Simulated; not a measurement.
# Step by step: surface energy of the SrO(100) slab, the mean of its two faces

Consider the surface energy of the SrO(100) slab, the mean of its two faces. Reaction: 7 SrO (rock salt) → cell A.

A: a slab of SrO (rock salt, Fm-3m) cut along (100), 14 atoms, square cell of 3.67 Å (13.5 Å²), symmetry P4/mmm within 0.02 Å, 15.5 Å thick under 16 Å of vacuum, in-plane vectors held at the crystal's; planes from bottom to top: SrO × 7; all atoms within 0.5 Å of the crystal's sites, in a cell too small to show a reconstruction; spin state with PBE: run without spin.

The program with PAW potentials; structures come from PBE relaxations, nuclei static, no net charge. The program runs with its PAW set soft_1. A dispersion term (D3(BJ), or D4 for r2SCAN) was computed beside these levels and is taken off wherever the name lacks it. Space groups of crystals are read within 0.01 Å.

Total energies of the cells in eV, at zero smearing width. They compare only within one column; the weights balance every element.

```tsv
cell	atoms	weight	PBE
A: SrO(100) slab	14	+1	-28801.71397
SrO (rock salt)	2	−7	-4114.65265
```

PBE: (-28801.71397) − 7 × (-4114.65265) = 0.8546 eV; dividing by 2 × 13.495 Å² and converting at 16.022 J/m² per eV/Å² gives 0.51 J/m².
